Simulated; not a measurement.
**CuI, alloy series**

Base system: CuI in the zinc blende structure (space group F-43m, No. 216; a = 6.0793 Å).

The other end (x = 1) is AgI in the zinc blende structure (space group F-43m, No. 216): 36.40 Å³/atom, gap 1.34 eV.

Ag replaces a fraction x of Cu; each row is one arrangement (x, atoms in the cell, starting space group or random), fully relaxed.

The values are results of an electronic-structure code, PBE, PAW, cutoff 420 eV, spin-orbit coupling left out, not measurements.

| Ag fraction x | volume per atom (Å³/atom) |
|---|---|
| 0 | 28.085 |
| 0.25 (P-4m2, 8 atoms) | 29.974 |
| 0.25 (Amm2, 8 atoms) | 30.002 |
| 0.25 (P-43m, 8 atoms) | 30.018 |
| 0.5 (P-4m2, 4 atoms) | ? |
| 0.75 (Pmm2, 8 atoms) | 34.100 |
| 0.75 (P-4m2, 8 atoms) | 34.128 |
| 0.75 (Amm2, 8 atoms) | 34.108 |
| 1 | 36.396 |

Question: Fit V(x) = (1 − x) V(0) + x V(1) − b x(1 − x) with the ends held (b = 0 is Vegard's rule) to the rows shown and predict the withheld row.

Answer: Least squares on the printed values gives b = 0.99 Å³/atom, against 32.240 Å³/atom from the straight line alone (largest residual 0.041 Å³/atom); this predicts 31.993 Å³/atom, and the run gives 32.007 Å³/atom, 0.014 higher.

These are small ordered cells, not random alloys; other orderings at the same x differ. Spin-orbit coupling, missing from the scalar runs, can matter with I. Stability against distortions was not tested. All final runs are without spin polarisation.
